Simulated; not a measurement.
Take HgS in the zinc blende structure (space group F-43m, No. 216; a = 5.9918 Å) as the base. Axes: x, y, z lie along the cube axes.

Computed with PBE, PAW, 420 eV (no spin-orbit coupling).

Before the change:

- Volume per atom = 26.89 Å³
- Band gap = zero

Modification: biaxial strain −0.32 %, plane normal [001], relaxed out of plane (Cartesian); in-plane vectors clamped, the third vector and the atoms free.

### Question
What happens to the energy relative to the base?

### Answer
The energy stays essentially unchanged.

### Question
Estimate the effect on the volume per atom.

### Answer
The volume per atom falls by 0.05 Å³, from 26.89 Å³ to 26.84 Å³.

### Question
What does the calculation give for the band gap after the change?

### Answer
The band gap remains zero.

A case with no gap was solved on a k-mesh chosen for an insulator, which is coarse for it. With Hg present, leaving out spin-orbit coupling can change the band edges. Whether these cells are dynamically stable was not tested. The final runs are not spin-polarised. A zero or small gap of HgS can be the functional's error rather than a property of the material.
